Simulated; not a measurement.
Pressure series in KNbO3

The parent structure is KNbO3 in the cubic perovskite structure (space group Pm-3m, No. 221).

```
CELL_PARAMETERS angstrom
      3.99620     0.00000     0.00000
      0.00000     3.99620     0.00000
      0.00000     0.00000     3.99620
ATOMIC_POSITIONS crystal
  K  0.00000 0.00000 0.00000
  Nb 0.50000 0.50000 0.50000
  O  0.00000 0.50000 0.50000
  O  0.50000 0.50000 0.00000
  O  0.50000 0.00000 0.50000
```

Cell and atoms are relaxed at each pressure.

Method: r2SCAN (PAW, without spin-orbit coupling).

Candidates:
(a) pressure 22.5 GPa
(b) pressure 30 GPa
(c) pressure 15 GPa
(d) pressure 0.9 GPa
(e) pressure 9 GPa

For the base:

```
Quantity               Value
-------------------  -------
Smallest direct gap  2.63 eV
```

Task: Order them by smallest direct gap, lowest first.

Result: (d) pressure 0.9 GPa (2.64 eV), (e) pressure 9 GPa (2.72 eV), (c) pressure 15 GPa (2.76 eV), (a) pressure 22.5 GPa (2.80 eV), (b) pressure 30 GPa (2.83 eV)

Load acts through the strain it causes; cell and atoms are relaxed under it. No phonon test of stability was made. Competing high-pressure phases were not computed. Many cubic perovskites are stable only at high temperature; tilts and polar distortions were not tested. This is not the structure that KNbO3 has at room temperature and ambient pressure.
